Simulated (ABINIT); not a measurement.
ABINIT on Be₄SiNi (F-43m, 6 atoms in the cell)

The first run did not converge. Several remedies were tried. Method: DFT, PBEsol, plane waves, PAW (JTH v2.0 PBE PAW, files made for PBE).

This input was run:

```
# Be4SiNi, JTH v2.0 PBE PAW
pp_dirpath "./"
pseudos "Be.GGA_PBE-JTH.xml, Si.GGA_PBE-JTH.xml, Ni.GGA_PBE-JTH.xml"
acell 4.2000021482 4.2000021482 4.2000021482 Angstrom
rprim
         0.0000000000    0.7071067812    0.7071067812
         0.7071067812    0.0000000000    0.7071067812
         0.7071067812    0.7071067812   -0.0000000000
natom 6
ntypat 3
znucl 4 14 28
typat 1 1 1 1 2 3
xred
         0.3755800000    0.3755800000    0.3755800000
         0.8732600000    0.3755800000    0.3755800000
         0.3755800000    0.3755800000    0.8732600000
         0.3755800000    0.8732600000    0.3755800000
         0.0000000000    0.0000000000    0.0000000000
         0.7500000000    0.7500000000    0.7500000000
ecut 30
pawecutdg 60
pawxcdev 0
ixc -116133
occopt 3
tsmear 0.00367493
nband 25
kptopt 1
ngkpt 7 7 7
nshiftk 1
shiftk 0 0 0
nstep 50
tolvrs 1.0e-11
prtwf 0
prtden 0
```

The program printed (abridged):

```
--- !BeginCycle
solver: {iscf: 17, nstep: 50, nline: 4, wfoptalg: 10, }
tolerances: {tolvrs: 1.00E-11, }
...

     iter   Etot(hartree)      deltaE(h)  residm     nres2
 ETOT  1  -231.60327259008    -2.316E+02 8.719E+00 6.941E+01
 ETOT  2  -233.95498623055    -2.352E+00 6.308E-01 4.546E+02
 ETOT  3  -233.52420415082     4.308E-01 2.413E-01 5.076E+01
 ETOT  4  -233.49770096170     2.650E-02 1.820E-02 2.918E+00
 ETOT  5  -233.50412572118    -6.425E-03 1.035E-02 1.162E+01
   [... 41 lines left out ...]
 ETOT 47  -233.49868456097     1.990E-13 2.117E-05 5.808E-10
 ETOT 48  -233.49868456097    -3.126E-12 2.723E-05 3.999E-10
 ETOT 49  -233.49868456097     1.648E-12 1.687E-05 2.519E-10
 ETOT 50  -233.49868456097     1.990E-12 2.154E-05 1.059E-10

 Cartesian components of stress tensor (hartree/bohr^3)
  sigma(1 1)=  1.19981540E-04  sigma(3 2)=  0.00000000E+00
  sigma(2 2)=  1.19981540E-04  sigma(3 1)=  0.00000000E+00
  sigma(3 3)=  1.19981540E-04  sigma(2 1)=  0.00000000E+00
 scprqt:  WARNING -
  nstep=   50 was not enough SCF cycles to converge;
  density residual=  1.059E-10 exceeds tolvrs=  1.000E-11

 ----iterations are completed or convergence reached----

 reduced coordinates (array xred) for    6 atoms
       0.375580000000      0.375580000000      0.375580000000
       0.873260000000      0.375580000000      0.375580000000
       0.375580000000      0.375580000000      0.873260000000
   [... lines left out ...]
              =  4.200002148200  4.200002148200  4.200002148200 angstroms
 Fermi (or HOMO) energy (hartree) =   0.36205   Average Vxc (hartree)=  -0.43455
 Eigenvalues (hartree) for nkpt=  20  k points:
   0.54055
   0.00000
 prteigrs : prtvol=0 or 1, do not print more k-points.

--- !EnergyTerms
kinetic             :  3.88212262094523E+01
hartree             :  6.46341270432752E+01
xc                  : -1.25276558392257E+01
Ewald energy        : -1.18761409657812E+02
psp_core            :  4.59605471841412E+00
local_psp           : -1.79567024939784E+02
internal            : -2.33496781938734E+02
'-kT*entropy'       : -1.90164565184668E-03
total_energy        : -2.33498683584386E+02
total_energy_eV     : -6.35382230981941E+03
...

-Cartesian components of stress tensor (GPa)         [Pressure= -3.5300E+00 GPa]
- sigma(1 1)=  3.52997819E+00  sigma(3 2)=  0.00000000E+00
- sigma(2 2)=  3.52997819E+00  sigma(3 1)=  0.00000000E+00
- sigma(3 3)=  3.52997819E+00  sigma(2 1)=  0.00000000E+00

 Calculation completed.
```

Q: Which changes of the SCF settings fix it?

A: Each of these changes, made alone, brought convergence: iscf: default → 14; diemac: default → 1; tsmear: 0.00367493 Ha → 0.00734986 Ha. The first two agree within 1 meV/atom. The wider smearing gives a lower energy (-1058.9832 against -1058.9705 eV/atom), because the energies listed are free energies, which include the smearing's entropy term.

```csv
change,ending,iterations,energy (eV/atom),net moment (μB/atom)
npulayit: default → 10,not converged,50,–,–
iscf: default → 14,converged,39,-1058.9705,–
diemac: default → 1,converged,42,-1058.9705,–
iscf: default → 12; diemix: default → 0.7,not converged,50,–,–
tsmear: 0.00367493 Ha → 0.00734986 Ha,converged,43,-1058.9832,–
```

The starting cell comes from a database of computed structures (which also holds hypothetical and non-ambient phases and stackings), without a prior relaxation at this level.
